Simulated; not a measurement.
Start of a relaxation of (Si,Sn) alloy cell Sn3Si5 (diamond start), prepared with a machine-learned potential:

```yaml
crystal:
  lattice:
    - [-5.85990, 5.85452, 5.87915]
    - [5.87083, -5.85452, 5.89007]
    - [5.89786, 5.89248, -5.87914]
  atoms:
    - { symbol: Si, position: [0.99936, 0.24058, 0.76904] }
    - { symbol: Sn, position: [0.99903, 0.50839, 0.48957] }
    - { symbol: Sn, position: [0.98605, 0.72616, 0.22133] }
    - { symbol: Sn, position: [0.24821, 0.02015, 0.78246] }
    - { symbol: Si, position: [0.00116, 0.00729, 0.00591] }
    - { symbol: Si, position: [0.24011, 0.25066, 0.47111] }
    - { symbol: Si, position: [0.22422, 0.45853, 0.21618] }
    - { symbol: Sn, position: [0.51627, 0.77907, 0.77191] }
    - { symbol: Sn, position: [0.26098, 0.74585, 0.01599] }
    - { symbol: Sn, position: [0.53818, 0.02607, 0.50271] }
    - { symbol: Si, position: [0.50089, 0.26022, 0.24939] }
    - { symbol: Sn, position: [0.76351, 0.49775, 0.74414] }
    - { symbol: Si, position: [0.47931, 0.47531, 0.00536] }
    - { symbol: Si, position: [0.76421, 0.75225, 0.51691] }
    - { symbol: Si, position: [0.73784, 0.00704, 0.23340] }
    - { symbol: Si, position: [0.75178, 0.25077, 0.00619] }
    - { symbol: Si, position: [0.24096, 0.47286, 0.99423] }
    - { symbol: Si, position: [0.24865, 0.75637, 0.75949] }
    - { symbol: Sn, position: [0.25403, 0.01027, 0.50322] }
    - { symbol: Si, position: [0.52385, 0.26559, 0.02479] }
    - { symbol: Si, position: [0.24804, 0.23940, 0.23576] }
    - { symbol: Sn, position: [0.48474, 0.48368, 0.75339] }
    - { symbol: Sn, position: [0.48150, 0.71899, 0.46623] }
    - { symbol: Si, position: [0.77817, 0.03075, 0.02478] }
    - { symbol: Si, position: [0.51509, 0.02784, 0.24020] }
    - { symbol: Si, position: [0.77833, 0.25952, 0.78448] }
    - { symbol: Si, position: [0.73518, 0.49939, 0.48104] }
    - { symbol: Si, position: [0.00636, 0.77049, 0.99044] }
    - { symbol: Sn, position: [0.72607, 0.75162, 0.24814] }
    - { symbol: Si, position: [0.97585, 0.99580, 0.75911] }
    - { symbol: Sn, position: [0.99232, 0.23577, 0.50771] }
    - { symbol: Si, position: [0.99976, 0.47558, 0.22540] }
```

Level of theory: PBE (plane waves to 420 eV, PAW). Scalar-relativistic, without spin–orbit coupling. Its k-point mesh 3×3×3, Fermi–Dirac width 0.01 eV.

Held fixed: nothing of the cell; free forces relaxed under 0.03 eV/Å.

Q: What does it relax into, and how much energy is released?

A: The energy falls by 0.283 eV, and the end has space group P1.

```yaml
crystal:
  lattice:
    - [-5.87761, 5.87900, 5.89544]
    - [5.88573, -5.87989, 5.90445]
    - [5.90146, 5.90377, -5.89633]
  atoms:
    - { symbol: Si, position: [0.00011, 0.23927, 0.76824] }
    - { symbol: Sn, position: [0.99736, 0.50696, 0.48978] }
    - { symbol: Sn, position: [0.99117, 0.73111, 0.22642] }
    - { symbol: Sn, position: [0.25082, 0.01540, 0.77508] }
    - { symbol: Si, position: [0.00047, 0.00904, 0.00654] }
    - { symbol: Si, position: [0.24175, 0.24884, 0.47397] }
    - { symbol: Si, position: [0.23206, 0.46868, 0.22521] }
    - { symbol: Sn, position: [0.50799, 0.76928, 0.76922] }
    - { symbol: Sn, position: [0.25472, 0.74890, 0.00724] }
    - { symbol: Sn, position: [0.53197, 0.02186, 0.50134] }
    - { symbol: Si, position: [0.50165, 0.26015, 0.24885] }
    - { symbol: Sn, position: [0.76450, 0.50010, 0.74845] }
    - { symbol: Si, position: [0.47896, 0.47555, 0.00418] }
    - { symbol: Si, position: [0.75979, 0.75044, 0.51470] }
    - { symbol: Si, position: [0.73889, 0.00670, 0.23558] }
    - { symbol: Si, position: [0.75485, 0.25132, 0.00606] }
    - { symbol: Si, position: [0.24091, 0.47215, 0.99730] }
    - { symbol: Si, position: [0.24681, 0.75549, 0.75409] }
    - { symbol: Sn, position: [0.25457, 0.01098, 0.49902] }
    - { symbol: Si, position: [0.51936, 0.26400, 0.02265] }
    - { symbol: Si, position: [0.24822, 0.24354, 0.23719] }
    - { symbol: Sn, position: [0.48508, 0.48303, 0.75246] }
    - { symbol: Sn, position: [0.48958, 0.72851, 0.47870] }
    - { symbol: Si, position: [0.76995, 0.02381, 0.01905] }
    - { symbol: Si, position: [0.51625, 0.02662, 0.24372] }
    - { symbol: Si, position: [0.77689, 0.25715, 0.77778] }
    - { symbol: Si, position: [0.73744, 0.50004, 0.48372] }
    - { symbol: Si, position: [0.00268, 0.77080, 0.99440] }
    - { symbol: Sn, position: [0.72778, 0.74772, 0.24644] }
    - { symbol: Si, position: [0.98307, 0.99718, 0.76198] }
    - { symbol: Sn, position: [0.99396, 0.23691, 0.50429] }
    - { symbol: Si, position: [0.00038, 0.47846, 0.22638] }
```
